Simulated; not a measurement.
**Si (P6₃/mmc, No. 194, 4 atoms in the cell; start mp-165; another form than the element's usual one): band gap by level of theory**

No measured value is used here.

```
level (code)                   value (eV)  cell (Å³/atom)
------------------------  ---------------  --------------
LDA              0.27 (indirect)           19.68
PBEsol           0.30 (indirect)           20.03
r²SCAN+rVV10     0.56 (indirect)           20.07
r²SCAN0          1.67 (indirect)           20.03
G0W0@PBEsol+SOC             0.93           20.05
```

Computed values are for a static lattice.  G0W0@PBEsol+SOC: the correction to the complete basis was taken at k points off the band edges. G0W0@PBEsol+SOC: spin–orbit coupling enters as the shift of the gap found with a semilocal functional. Values are at the level's own equilibrium cell; r²SCAN0 at the PBEsol cell; G0W0@PBEsol+SOC at the PBEsol cell. Cutoffs and k meshes differ between the levels. The program's density-functional and Hartree–Fock values are scalar-relativistic unless marked +SOC, with PAW data made under PBE.

A start named mp-… is a Materials Project structure, which need not be a measured phase.

The program is a code for electronic structure.
